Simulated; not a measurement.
**How far PBE and r2SCAN part for SnSe**

Base system: SnSe in the rock salt structure (space group Fm-3m, No. 225; a = 6.060 Å).

(Cell as relaxed with PBE.)

Levels (PAW, earlier PAW set): PBE (420 eV, no spin-orbit coupling); r2SCAN (500 eV, spin-orbit coupling left out).

Each level relaxes its own structure.

```json
[
 {"quantity": "volume per atom", "PBE": "27.82 Å³", "r2SCAN": "27.26 Å³"},
 {"quantity": "lattice parameter a", "PBE": "6.060 Å", "r2SCAN": "6.019 Å"}
]
```

PBE's volume per atom lies 0.56 Å³ above r2SCAN's (2.1 %); PBE's lattice parameter a lies 0.041 Å above r2SCAN's (0.7 %). Neither level is exact; r2SCAN is the comparison here, not a measurement.

Whether these cells are dynamically stable was not tested. The final runs are not spin-polarised.
